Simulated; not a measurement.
Band offset of AlAs/GaAs (111) on AlAs by the potential line-up, from a (111) superlattice of 5 double layers of AlAs and 13 of GaAs (both in the zinc blende type), in-plane lattice that of AlAs; the cell holds Al5As18Ga13. Offsets are the edge of GaAs less that of AlAs.

Methods: PBE (plane waves to 420 eV, PAW); HSE06 (plane waves to 420 eV, PAW). Geometries and values that name no level are of the first. Scalar-relativistic, without spin–orbit coupling; PBE gaps are too small against experiment. Its k-point mesh 9×9×1, Fermi–Dirac width 0.01 eV. HSE06 ran on meshes of its own (6×6×2); its edges and gaps are taken over the mesh and over extra points off it, mostly where PBE has its edges.

```json
[
 {"quantity (eV)": "valence edge over the bulk's mean potential (HSE06)", "AlAs": "0.608", "GaAs": "1.228"},
 {"quantity (eV)": "conduction edge over the same (HSE06)", "AlAs": "2.741", "GaAs": "2.264"}
]
```

In the superlattice the mean electrostatic potential energy in GaAs lies -0.099 eV against that in AlAs (PBE).

Work out the offsets and the type of alignment.

Valence: 1.228 − (0.608) + (-0.099) = +0.521 eV. Conduction: 2.264 − (2.741) + (-0.099) = -0.576 eV. The junction is type I (straddling).
